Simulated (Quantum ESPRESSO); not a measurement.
A self-consistent single point of Be (P-3m1, 2 atoms in the cell) with Quantum ESPRESSO

Level of theory: PBE, SSSP 1.1.2 efficiency (PBE) pseudopotentials (plane waves; Quantum ESPRESSO).

This input was run:

```fortran
&control
 calculation = 'scf'
 prefix = 'scf'
 outdir = './tmp/'
 pseudo_dir = './'
 tprnfor = .true.
 tstress = .true.
/
&system
 ibrav = 4
 celldm(1) = 4.3058352607
 celldm(3) = 1.563318850097
 nat = 2
 ntyp = 1
 ecutwfc = 40
 ecutrho = 320
 occupations = 'smearing'
 smearing = 'fermi-dirac'
 degauss = 0.0073499
/
&electrons
 conv_thr = 1.0d-10
/
ATOMIC_SPECIES
Be     9.0122  be_pbe_v1.4.uspp.F.UPF
ATOMIC_POSITIONS crystal
Be    0.3333333333    0.6666666667    0.2640370000
Be    0.6666666667    0.3333333333    0.7500000000
K_POINTS automatic
10 10 6  0 0 0
```

Output, abridged:

```
     G-vector sticks info
     --------------------
     sticks:   dense  smooth     PW     G-vecs:    dense   smooth      PW
     Sum         421     199     61                10503     3681     699

     bravais-lattice index     =            4
     lattice parameter (alat)  =       4.3058  a.u.
     unit-cell volume          =     108.0813 (a.u.)^3
     number of atoms/cell      =            2
     number of atomic types    =            1
     number of electrons       =         8.00
     number of Kohn-Sham states=            8
     kinetic-energy cutoff     =      40.0000  Ry
     charge density cutoff     =     320.0000  Ry
     scf convergence threshold =      1.0E-10
     mixing beta               =       0.7000
     number of iterations used =            8  plain     mixing
     Exchange-correlation=  SLA  PW   PBX  PBC
                           (   1   4   3   4   0   0   0)

     crystal axes: (cart. coord. in units of alat)
               a(1) = (   1.000000   0.000000   0.000000 )
               a(2) = (  -0.500000   0.866025   0.000000 )
               a(3) = (   0.000000   0.000000   1.563319 )

     reciprocal axes: (cart. coord. in units 2 pi/alat)
               b(1) = (  1.000000  0.577350 -0.000000 )
               b(2) = (  0.000000  1.154701  0.000000 )
               b(3) = (  0.000000 -0.000000  0.639665 )

     ./be_pbe_v1.4.uspp.F.UPF
     Pseudo is Ultrasoft, Zval =  4.0
     Using radial grid of  769 points,  6 beta functions with:
     Q(r) pseudized with 10 coefficients,  rinner =    1.000   1.000   1.000
                                                       1.000   1.000

     atomic species   valence    mass     pseudopotential
     Be                4.00     9.01220     Be( 1.00)

      6 Sym. Ops. (no inversion) found

   Cartesian axes

     site n.     atom                  positions (alat units)
         1        Be     tau(   1) = (  -0.0000000   0.5773503   0.4127740  )
         2        Be     tau(   2) = (   0.5000000   0.2886751   1.1724891  )

     number of k points=    72  Fermi-Dirac smearing, width (Ry)=  0.0073
                       cart. coord. in units 2pi/alat
        k(    1) = (   0.0000000   0.0000000   0.0000000), wk =   0.0033333
        k(    2) = (   0.0000000   0.0000000   0.1066108), wk =   0.0066667
        k(    3) = (   0.0000000   0.0000000   0.2132216), wk =   0.0066667
   [... 69 lines left out ...]

     Dense  grid:    10503 G-vectors     FFT dimensions: (  25,  25,  40)

     Smooth grid:     3681 G-vectors     FFT dimensions: (  18,  18,  27)

     Initial potential from superposition of free atoms

     starting charge       7.9997, renormalised to       8.0000

     Self-consistent Calculation

     iteration #  1     ecut=    40.00 Ry     beta= 0.70
     Davidson diagonalization with overlap
     ethr =  1.00E-02,  avg # of iterations =  2.4

     Threshold (ethr) on eigenvalues was too large:
     Diagonalizing with lowered threshold

     Davidson diagonalization with overlap
     ethr =  4.52E-05,  avg # of iterations =  3.1

     total energy              =     -56.48981844 Ry
     estimated scf accuracy    <       0.00366760 Ry

     iteration #  2     ecut=    40.00 Ry     beta= 0.70
     Davidson diagonalization with overlap
     ethr =  4.58E-05,  avg # of iterations =  1.3

     total energy              =     -56.49020314 Ry
     estimated scf accuracy    <       0.00047201 Ry

     iteration #  3     ecut=    40.00 Ry     beta= 0.70
     Davidson diagonalization with overlap
     ethr =  5.90E-06,  avg # of iterations =  2.1

     total energy              =     -56.49029532 Ry
     estimated scf accuracy    <       0.00004767 Ry

   [... 2 blocks of this kind left out ...]

     iteration #  6     ecut=    40.00 Ry     beta= 0.70
     Davidson diagonalization with overlap
     ethr =  1.02E-10,  avg # of iterations =  1.2

     total energy              =     -56.49030134 Ry
     estimated scf accuracy    <          2.7E-10 Ry

     iteration #  7     ecut=    40.00 Ry     beta= 0.70
     Davidson diagonalization with overlap
     ethr =  3.34E-12,  avg # of iterations =  1.8

     End of self-consistent calculation

          k = 0.0000 0.0000 0.0000 (   463 PWs)   bands (ev):

   -91.2463 -91.2176  -2.6778   4.2753   9.7845  24.3075  24.3075  27.1850

          k = 0.0000 0.0000 0.1066 (   463 PWs)   bands (ev):

   -91.2441 -91.2198  -2.4364   3.0733  11.5470  24.5248  24.5249  27.1031

   [... 70 blocks of this kind left out ...]

     the Fermi energy is     8.5926 ev

!    total energy              =     -56.49030134 Ry
     estimated scf accuracy    <          1.9E-12 Ry
     smearing contrib. (-TS)   =      -0.00054380 Ry
     internal energy E=F+TS    =     -56.48975754 Ry

     The total energy is F=E-TS. E is the sum of the following terms:
     one-electron contribution =     -31.12220200 Ry
     hartree contribution      =       9.25228588 Ry
     xc contribution           =     -10.19576354 Ry
     ewald contribution        =     -24.42407788 Ry

     convergence has been achieved in   7 iterations

     Forces acting on atoms (cartesian axes, Ry/au):

     atom    1 type  1   force =     0.00000000    0.00000000   -0.01520648
     atom    2 type  1   force =     0.00000000    0.00000000    0.01520648

     Total force =     0.021505     Total SCF correction =     0.000004

          total   stress  (Ry/bohr**3)                   (kbar)     P=      -10.34
  -0.00001621   0.00000000   0.00000000           -2.38        0.00        0.00
   0.00000000  -0.00001621   0.00000000            0.00       -2.38        0.00
   0.00000000   0.00000000  -0.00017852            0.00        0.00      -26.26

   JOB DONE.
```

The run converged in 7 iterations.

The starting cell has typed, rounded lattice constants, without a prior relaxation at this level. Its lattice was rescaled by up to half a per cent. One atom was moved a little off its site on purpose.
